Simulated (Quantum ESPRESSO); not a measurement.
Parameter sweep on Ba6Mg23 (Fm-3m, 29 atoms in the cell)

```cif
data_Ba24Mg92
_chemical_formula_sum 'Ba24 Mg92'
_space_group_name_H-M_alt 'Fm-3m'
_space_group_IT_number 225
_space_group_name_Hall '-F 4 2 3'
_cell_length_a 15.19390
_cell_length_b 15.19390
_cell_length_c 15.19390
_cell_angle_alpha 90.000
_cell_angle_beta 90.000
_cell_angle_gamma 90.000
loop_
_atom_site_label
_atom_site_type_symbol
_atom_site_symmetry_multiplicity
_atom_site_Wyckoff_symbol
_atom_site_fract_x
_atom_site_fract_y
_atom_site_fract_z
_atom_site_occupancy
Ba1 Ba 24 e 0.00000 0.00000 0.21082 1
Mg1 Mg 32 f 0.37696 0.37696 0.37696 1
Mg2 Mg 32 f 0.17748 0.17748 0.17748 1
Mg3 Mg 24 d 0.00000 0.25000 0.25000 1
Mg4 Mg 4 b 0.50000 0.50000 0.50000 1
```
(The calculation used a cell of 29 atoms; values per cell refer to that cell.)

Base run A: PBEsol, GBRV 1.5 ultrasoft (PBESOL) pseudopotentials (Quantum ESPRESSO 7.5), self-consistent single point.

Its settings: ecutwfc = 40 Ry; ecutrho = 200 Ry; occupations = smearing; smearing = mp; degauss = 0.0036749 Ry; potentials = {Ba: ba_pbesol_v1.uspp.F.UPF, Mg: mg_pbesol_v1.4.uspp.F.UPF}; K_POINTS = automatic 2 2 2 0 0 0; conv_thr = 1e-08 Ry; mixing_beta = 0.7.

The starting cell comes from a database of computed structures (which also holds hypothetical and non-ambient phases and stackings), without a prior relaxation at this level.

ΔF is the free energy per atom less that of run A. TS is the Methfessel–Paxton smearing term, not a physical electronic entropy. All runs share the coarse 2 2 2 k-mesh, which wasn't converged for this metal, so the small shifts with smearing depend on the mesh too. 

Run A gave: pressure (GPa) -0.75; largest force (eV/Å) 0.137; TS (meV/atom) 0.6.

Runs:
- B: degauss = 0.000146997 Ry
- C: degauss = 0.000734986 Ry
- D: degauss = 0.0018375 Ry
- E: degauss = 0.0073499 Ry
- F: degauss = 0.011025 Ry
- G: degauss = 0.0147 Ry
- H: degauss = 0.02205 Ry
- I: degauss = 0.036749 Ry
- J: degauss = 0.058799 Ry

### Question
What does run C change against A?

### Answer
The free energy hardly moves (within 1 meV/atom), the pressure hardly changes (-0.75 to -0.78 GPa) and the largest force goes from 0.137 to 0.124 eV/Å.

### Question
What does run I change against A?

### Answer
The free energy falls by 3.0 meV/atom, the pressure moves little (-0.75 to -0.73 GPa) and the largest force goes from 0.137 to 0.132 eV/Å.

```csv
run,ΔF (meV/atom),pressure (GPa),largest force (eV/Å),TS (meV/atom)
A,0.00,-0.75,0.137,0.6
B,0.65,-0.81,0.114,0.0
C,0.56,-0.78,0.124,0.1
D,0.35,-0.76,0.131,0.4
E,-0.33,-0.75,0.139,0.4
F,-0.58,-0.75,0.141,0.9
G,-0.79,-0.76,0.145,0.4
H,-0.77,-0.77,0.144,0.2
I,-3.0,-0.73,0.132,10.9
J,-11.0,-0.71,0.119,21.4
```
